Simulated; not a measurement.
A computed series for PbTiO3: carrier doping

The reference is PbTiO3 in the cubic perovskite structure (space group Pm-3m, No. 221; a = 3.935 Å).

Carriers are added at fixed cell with a uniform background; the Fermi–Dirac width is that of 300 K.

Computed with r2SCAN/PAW, scalar-relativistic without spin-orbit coupling.

Notes on the quantities. Fermi level from band edge: Fermi level relative to the doped band's edge (positive inside the band; to 0.05 eV).

```json
[
 {"variant": "undoped", "Fermi level from band edge": "–", "gap between the host's bands": "1.92 eV"},
 {"variant": "electrons 2.0×10^21 cm⁻³", "Fermi level from band edge": "+0.15 eV", "gap between the host's bands": "2.13 eV"},
 {"variant": "electrons 3.0×10^21 cm⁻³", "Fermi level from band edge": "+0.15 eV", "gap between the host's bands": "2.24 eV"},
 {"variant": "electrons 5.0×10^21 cm⁻³", "Fermi level from band edge": "+0.25 eV", "gap between the host's bands": "2.45 eV"},
 {"variant": "electrons 1.0×10^22 cm⁻³", "Fermi level from band edge": "+0.45 eV", "gap between the host's bands": "2.87 eV"},
 {"variant": "holes 2.0×10^21 cm⁻³", "Fermi level from band edge": "+0.40 eV", "gap between the host's bands": "1.95 eV"},
 {"variant": "holes 3.0×10^21 cm⁻³", "Fermi level from band edge": "+0.45 eV", "gap between the host's bands": "1.96 eV"},
 {"variant": "holes 5.0×10^21 cm⁻³", "Fermi level from band edge": "+0.55 eV", "gap between the host's bands": "1.98 eV"},
 {"variant": "holes 1.0×10^22 cm⁻³", "Fermi level from band edge": "+0.65 eV", "gap between the host's bands": "2.03 eV"}
]
```

Carriers are added with a uniform compensating background; total energy and stress of such cells depend on the potential's zero and are not compared; many-body gap narrowing is missing at this level. With Pb present, leaving out spin-orbit coupling can change the band edges. Whether these cells are dynamically stable was not tested. The final runs are not spin-polarised. Many cubic perovskites are stable only at high temperature; tilts and polar distortions were not tested. This is not the structure that PbTiO3 has at room temperature and ambient pressure.
